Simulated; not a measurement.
Starting structure for a constructed model of the (0001) surface of hcp Ru, (√3x√3)R30° layer of Sn, one a cell, on the site that continues the host's stacking (bottom of the slab: a bare face, its two planes held).

```yaml
crystal:
  lattice:
    - [4.08210, 2.35680, 0.00000]
    - [-4.08210, 2.35680, 0.00000]
    - [0.00000, 0.00000, 29.50000]
  atoms:
    - { symbol: Ru, position: [0.33333, 0.00000, 0.27537] }
    - { symbol: Ru, position: [0.66667, 0.66667, 0.27537] }
    - { symbol: Ru, position: [0.00000, 0.33333, 0.27537] }
    - { symbol: Ru, position: [0.33333, 0.33333, 0.34814] }
    - { symbol: Ru, position: [0.66667, 0.00000, 0.34814] }
    - { symbol: Ru, position: [0.00000, 0.66667, 0.34814] }
    - { symbol: Ru, position: [0.33333, 0.00000, 0.42090] }
    - { symbol: Ru, position: [0.66667, 0.66667, 0.42090] }
    - { symbol: Ru, position: [0.00000, 0.33333, 0.42090] }
    - { symbol: Ru, position: [0.33333, 0.33333, 0.49366] }
    - { symbol: Ru, position: [0.66667, 0.00000, 0.49366] }
    - { symbol: Ru, position: [0.00000, 0.66667, 0.49366] }
    - { symbol: Ru, position: [0.33333, 0.00000, 0.56643] }
    - { symbol: Ru, position: [0.66667, 0.66667, 0.56643] }
    - { symbol: Ru, position: [0.00000, 0.33333, 0.56643] }
    - { symbol: Ru, position: [0.33333, 0.33333, 0.63919] }
    - { symbol: Ru, position: [0.66667, 0.00000, 0.63919] }
    - { symbol: Ru, position: [0.00000, 0.66667, 0.63919] }
    - { symbol: Sn, position: [0.33333, 0.00000, 0.72463] }
```

The numbers are results of PBE (plane waves to 420 eV, PAW), not measurements.

Set-up: 19 atoms, 13.3 Å thick at the start with caps and adatoms (thin: gaps and levels are the slab's own); mesh 9x9x1; 0.1 eV smearing; dipole correction on; 6 atoms held, the rest relaxed; held to the start's symmetry, so lower structures may exist; no spin, no spin-orbit, no U. Held atoms (counted from 1): 1, 2, 3, 4, 5, 6.

Q: Which atoms move most when this structure relaxes, how far, and what energy is gained?

A: the energy falls by 0.32 eV. It is one candidate, not shown to be the stable structure of the face. Moves over a fifth of the largest (Å, atoms counted from 1):

| atom | Δx | Δy | Δz |
|---|---|---|---|
| Sn19 | 0.00 | 0.00 | -0.34 |

Path of the relaxation:

```json
[
 {"step": "1", "E − E_final (eV)": "0.318", "largest force component (eV/Å)": "1.559"},
 {"step": "2", "E − E_final (eV)": "0.050", "largest force component (eV/Å)": "0.686"},
 {"step": "3", "E − E_final (eV)": "0.007", "largest force component (eV/Å)": "0.278"},
 {"step": "4", "E − E_final (eV)": "0.000", "largest force component (eV/Å)": "0.053"},
 {"step": "5", "E − E_final (eV)": "0.000", "largest force component (eV/Å)": "0.025"},
 {"step": "6", "E − E_final (eV)": "0.000", "largest force component (eV/Å)": "0.012"}
]
```
